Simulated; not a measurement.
The parent structure is TiC in the rock salt structure (space group Fm-3m, No. 225; relaxed with 0.1 eV smearing).

```
CELL_PARAMETERS angstrom
      0.00000     2.14668     2.14668
      2.14668     0.00000     2.14668
      2.14668     2.14668     0.00000
ATOMIC_POSITIONS crystal
  C  0.00000 0.00000 0.00000
  Ti 0.50000 0.50000 0.50000
```

Cartesian axes are those of the cell as printed.

The values are results of PBEsol (PAW, spin-orbit coupling left out), not measurements.

It is then changed as follows: tensile biaxial strain of 0.21 % in the plane normal to [001], as in epitaxy on a mismatched substrate; the out-of-plane cell vector and the atoms relax.

**Question.** What happens to the out-of-plane strain?

**Answer.** The out-of-plane strain amounts to -0.09 %.

**Question.** How does this affect the in-plane stress?

**Answer.** The mean in-plane stress (compression positive) amounts to -1.3 GPa.

No symmetry-breaking start was tried, so stability is untested. The final runs are not spin-polarised.
